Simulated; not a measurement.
A relaxation of cell and atoms of YHg₂ (P6/mmm, 3 atoms in the cell) with the program.

Method: PBEsol, PAW files made with PBE (plane waves).

```
YHg2
1.0
    4.80153     0.00000     0.00000
   -2.40077     4.15825     0.00000
    0.00000     0.00000     3.43464
Y Hg
1 2
Cartesian
  0.00000   0.00000   0.00000
  0.00000   2.77217   1.71732
  2.40077   1.38608   1.71732
```

Reference input (self-consistent single point, DFT, PBEsol, plane waves, PAW files made with PBE): basis.ecutwfc = 420 eV; kpoints.mp_grid.grid = 9 9 11; hamiltonian.xc = pbesol; hamiltonian.pseudopotentials = {kind: paw} (the program's default PAW files); scf.occupations.method = fermi_dirac; scf.occupations.width = 0.136 eV. This run's input differs from it in these lines:

```diff
@@ -19,2 +19,4 @@
   occupations: { method: fermi_dirac, width: 0.136 }
+relax:
+  cell: {}
 output:
```

The program printed (abridged):

```
   [... SCF lines of the steps left out ...]
relax step   1: F+E_penalty+E_count = -31136.73854230 eV  Δ(F+E_penalty+E_count) = +0.000e0 eV  max|allowed force component| = 7.401e-17 eV/Å  Δτ_max = 0.0000 Å  P = +0.988 GPa  Ω = 68.576 Å³  (8 SCF iters, dr2 threshold 1.00e-7 eV, accepted)
relax step   2: F+E_penalty+E_count = -31136.73999860 eV  Δ(F+E_penalty+E_count) = -1.456e-3 eV  max|allowed force component| = 3.701e-17 eV/Å  Δτ_max = 0.0000 Å  P = -0.807 GPa  Ω = 69.920 Å³  energy of the carried Pulay correction = -3.161e-4 eV  [...]
   [... lines left out ...]
relax step   4: F+E_penalty+E_count = -31136.74199406 eV  Δ(F+E_penalty+E_count) = -2.072e-5 eV  max|allowed force component| = 5.551e-17 eV/Å  Δτ_max = 0.0000 Å  P = +0.001 GPa  Ω = 69.201 Å³  energy of the carried Pulay correction = -1.521e-4 eV  [...]
relax step   5: F+E_penalty+E_count = -31136.74215076 eV  Δ(F+E_penalty+E_count) = -1.567e-4 eV  max|allowed force component| = 7.401e-17 eV/Å  Δτ_max = 0.0000 Å  P = -0.000 GPa  Ω = 69.201 Å³  stress off target by 6.33e-3 GPa  SCF on the basis [...]
basis re-selected at this cell: Δ(F+E_penalty+E_count) = -1.567e-4 eV, ΔP = -0.001 GPa vs the last step
the relaxation is at rest under the 24 symmetry operations that the run kept from its start: a minimum is not shown …
Stability not checked: this state was not tested for a lower state beside it, because too few of the mixer's solves of this state at the end of the SCF gave a …
Free energy (F): -31136.742151 eV
Internal energy: -31136.633983 eV  (E = F + TS)
   [... lines left out ...]
Fermi energy:    15.255496 eV
   [... lines left out ...]
to start a new deck from the relaxed geometry:
  cell:  # Å, volume = 69.2013 Å³
    - [4.83338738251586, 0.0, 0.0]
    - [-2.41669369125793, 4.185836259589909, 0.0]
    - [0.0, 0.0, 3.4204256519252545]
  atoms:
    - { symbol: Y, position: [9.418217885960036e-37, -2.5731049781196814e-36, 0.0] }
    - { symbol: Hg, position: [0.3333333333333334, 0.6666666666666669, 0.5] }
    - { symbol: Hg, position: [0.6666666666666667, 0.3333333333333334, 0.5] }
```

The run converged. 

Summary of the result:
Free energy E − TS (on the zero of these files): -31136.7422 eV
Fermi level (on the code's own zero): 15.26 eV
Pressure: 0.00 GPa
Final cell: a = 4.8334 Å, b = 4.8334 Å, c = 3.4204 Å, α = 90.00°, β = 90.00°, γ = 120.00°
Final volume per atom: 23.07 Å³
Relaxation steps: 5

The starting cell comes from a database of computed structures (which also holds hypothetical and non-ambient phases and stackings), without a prior relaxation at this level. Its lattice was rescaled by a random factor within 2.5 % of one. The relaxation keeps the symmetry of its start, so its end need not be a minimum. The program's pressure includes its estimate of the finite-basis (Pulay) stress.

Cost on one core of a shared machine: roughly 50 s.

Keys are those of the program.
